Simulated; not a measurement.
```
CELL_PARAMETERS angstrom
      0.00000     5.49749     5.49749
      5.50114    -0.00439     5.50188
      5.50114     5.50188    -0.00439
ATOMIC_POSITIONS crystal
  Ge 0.00014 0.99986 0.99986
  Si 0.00031 0.99995 0.49995
  Si 0.00031 0.49995 0.99995
  Ge 0.00014 0.49986 0.49986
  Si 0.49996 0.00004 0.00004
  Si 0.49979 0.99995 0.49995
  Si 0.49979 0.49995 0.99995
  Si 0.49996 0.50004 0.50004
  Si 0.12659 0.12648 0.12648
  Si 0.12799 0.12201 0.62201
  Si 0.12799 0.62201 0.12201
  Si 0.12659 0.62648 0.62648
  Si 0.62044 0.12648 0.12648
  Si 0.62477 0.12523 0.62523
  Si 0.62477 0.62523 0.12523
  Si 0.62044 0.62648 0.62648
```

The mixing enthalpy is taken against the end members in the diamond type, relaxed in the same cell and mesh.

Calculation: PBE (plane waves to 420 eV, PAW). Spin–orbit coupling is left out; PBE gaps are too small against experiment. Its k-point mesh 4×4×4, Fermi–Dirac width 0.01 eV.

Task: Give the composition and order of this alloy cell, and its volume, bond lengths, mixing enthalpy and gap.

Result: A 16-atom cell of (Si,Ge) started in the diamond structure, site fractions Si 0.875, Ge 0.125, short-range order -0.14 in the first shell of the mixed sites (0 is random, a negative value favours unlike neighbours), space group Amm2 at the end, an ordered arrangement that its symmetry holds.
| Property | Value |
|---|---|
| volume per atom | 20.82 Å³ |
| Si–Si bonds | 2.374 Å on average, from 2.361 to 2.384 (24) |
| Ge–Si bonds | 2.406 Å on average, from 2.402 to 2.411 (8) |
| mixing enthalpy per site of the mixed sublattice | 8 meV |
| departure of the mean lattice parameter from Vegard's line | under 0.15 %, inside the noise of the relaxations |
| PBE gap over the mesh and listed points off it | 0.52 eV |
